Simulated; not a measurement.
TiAl: response to strain

Start from TiAl (space group P4/mmm, No. 123; a = 2.824 Å, c = 4.075 Å; relaxed with 0.1 eV smearing). Axes: x, y, z lie along a, b, c of the conventional cell.

Strains are applied to the cell and any free atomic positions relax.

Level of theory: PBE/PAW, spin-orbit coupling left out.

Candidates:
(a) uniaxial strain ε_zz = −0.50 %
(b) uniaxial strain ε_zz = +1.00 %
(c) uniaxial strain ε_zz = +2.50 %
(d) uniaxial strain ε_zz = −2.00 %
(e) uniaxial strain ε_zz = −1.50 %

Notes on the quantities. energy relative to the base: free energy F.

Order them by energy relative to the base, lowest first.

(a) uniaxial strain ε_zz = −0.50 % (+0.2 meV/atom), (b) uniaxial strain ε_zz = +1.00 % (+0.8 meV/atom), (e) uniaxial strain ε_zz = −1.50 % (+2.0 meV/atom), (d) uniaxial strain ε_zz = −2.00 % (+3.5 meV/atom), (c) uniaxial strain ε_zz = +2.50 % (+5.2 meV/atom)

No phonon test of stability was made. All final runs are without spin polarisation.
